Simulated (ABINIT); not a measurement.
Troubleshooting ABINIT: a failed run on GeO₂ (P3_121, 9 atoms in the cell). The aim is a self-consistent single point with DFT, PBE, plane waves, norm-conserving pseudopotentials (PseudoDojo nc-sr-05 PBE standard).

Cell that was meant: a = 4.9870 Å, b = 4.9869 Å, c = 5.6748 Å, α = 90.00°, β = 90.00°, γ = 120.00°.

Part of the input:

```
# GeO2, PseudoDojo nc-sr-05 PBE standard
pp_dirpath "./"
pseudos "Ge.upf, O_pbe.upf"
acell 9.4239692745 9.4239692745 10.7238178120
rprim
         1.0000000000    0.0000000104    0.0000000000
```

Output, abridged:

```
   HAVE_FC_IEEE_EXCEPTIONS          HAVE_FC_INT_QUAD             HAVE_FC_IOMSG

     HAVE_FC_ISO_C_BINDING  HAVE_FC_ISO_FORTRAN_2008        HAVE_FC_LONG_LINES

        HAVE_FC_MOVE_ALLOC  HAVE_FC_ON_THE_FLY_SHAPE           HAVE_FC_PRIVATE

         HAVE_FC_PROTECTED           HAVE_FC_SHIFTLR         HAVE_FC_STREAM_IO

            HAVE_FC_SYSTEM                HAVE_FFTW3          HAVE_FORTRAN2003

                 HAVE_HDF5             HAVE_HDF5_MPI        HAVE_LIBPAW_ABINIT

      HAVE_LIBTETRA_ABINIT                HAVE_LIBXC                  HAVE_MPI

                 HAVE_MPI2         HAVE_MPI2_INPLACE       HAVE_MPI_IALLGATHER

       HAVE_MPI_IALLREDUCE        HAVE_MPI_IALLTOALL       HAVE_MPI_IALLTOALLV

           HAVE_MPI_IBCAST         HAVE_MPI_IGATHERV        HAVE_MPI_INTEGER16

               HAVE_MPI_IO HAVE_MPI_TYPE_CREATE_S...               HAVE_NETCDF

       HAVE_NETCDF_FORTRAN   HAVE_NETCDF_FORTRAN_MPI           HAVE_NETCDF_MPI

             HAVE_OS_LINUX         HAVE_TIMER_ABINIT
 ++++++++++++++++++++++++++++++++++++++++++++++++++++++++++++++++++++++++++++++

 Netcdf library supports MPI-IO
-instrng: 35 lines of input have been read from file run.abi

 For atom type 1, psp file is ./Ge.upf
 For atom type 2, psp file is ./O_pbe.upf

--- !ERROR
src_file: m_pspheads.F90
src_line: 133
mpi_rank: 0
message: |
    Fortran open returned iostat: 2 while opening file: ./O_pbe.upf
    Runtime error message: Cannot open file './O_pbe.upf': No such file or directory
...

 abinit_abort: decision taken to exit. Check above messages for more info
Abort(13) on node 0 (rank 0 in comm 0): application called MPI_Abort(MPI_COMM_WORLD, 13) - process 0

--- !ERROR
src_file: m_pspheads.F90
src_line: 133
mpi_rank: 0
message: |
    Fortran open returned iostat: 2 while opening file: ./O_pbe.upf
    Runtime error message: Cannot open file './O_pbe.upf': No such file or directory
...
```

### Question
From the messages shown, name the fault and mend the input.

### Answer
The fault is a potential or basis that cannot be found. The input names a file or set that is not where the program looks, or that does not exist under that name. To fix it, correct the name or place the file. The program stopped before any SCF iteration.

The sound input it was made from differs as follows (other fixes are possible):
```diff
-pseudos "Ge.upf, O_pbe.upf"
+pseudos "Ge.upf, O.upf"
```

With that input, the run converged in 12 iterations: free energy E − TS -9992.79 eV; top of the valence band (on the code's own zero) 0.02 eV; gap on the k-point mesh 3.54 eV; pressure 5.67 GPa; largest force (vector length) 0.375 eV/Å (DFT, PBE, plane waves, norm-conserving pseudopotentials (PseudoDojo nc-sr-05 PBE standard)).

On the sound input: the starting cell comes from a database of computed structures (which also holds hypothetical and non-ambient phases and stackings), without a prior relaxation at this level. With a pressure of about 6 GPa the cell is away from its equilibrium volume at this level.
